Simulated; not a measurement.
# Response to strain in Li

The parent structure is Li in the bcc (W type) structure (space group Im-3m, No. 229; relaxed with 0.1 eV smearing).

```
CELL_PARAMETERS angstrom
     -1.71759     1.71759     1.71759
      1.71759    -1.71759     1.71759
      1.71759     1.71759    -1.71759
ATOMIC_POSITIONS crystal
  Li 0.00000 0.00000 0.00000
```

Cartesian axes are those of the cell as printed.

Strains are applied to the cell and any free atomic positions relax.

Level of theory: DFT with PBE, PAW potentials and a 420 eV plane-wave cutoff, no spin-orbit coupling.

Notes on the quantities. pressure: mean of the normal stresses, compression positive; energy relative to the base: free energy F.

```tsv
variant	volume per atom	pressure	energy relative to the base
base	20.27 Å³	0.0 GPa	0 meV/atom
uniaxial strain ε_zz = −2.00 %	19.86 Å³	?	?
uniaxial strain ε_zz = −1.50 %	19.96 Å³	?	+0.2 meV/atom
uniaxial strain ε_zz = −1.00 %	20.07 Å³	0.1 GPa	+0.1 meV/atom
uniaxial strain ε_zz = −0.50 %	20.17 Å³	0.1 GPa	0.0 meV/atom
uniaxial strain ε_zz = +0.50 %	20.37 Å³	-0.1 GPa	0.0 meV/atom
uniaxial strain ε_zz = +1.00 %	20.47 Å³	-0.1 GPa	+0.1 meV/atom
uniaxial strain ε_zz = +1.50 %	20.57 Å³	?	+0.2 meV/atom
uniaxial strain ε_zz = +2.00 %	20.67 Å³	-0.3 GPa	+0.3 meV/atom
uniaxial strain ε_zz = +2.50 %	20.77 Å³	-0.3 GPa	+0.5 meV/atom
```

Task: Some entries are withheld; estimate them.

Result: 
- uniaxial strain ε_zz = −2.00 %, pressure: 0.3 GPa
- uniaxial strain ε_zz = −2.00 %, energy relative to the base: +0.4 meV/atom
- uniaxial strain ε_zz = −1.50 %, pressure: 0.2 GPa
- uniaxial strain ε_zz = +1.50 %, pressure: -0.2 GPa

Stability against distortions was not tested.
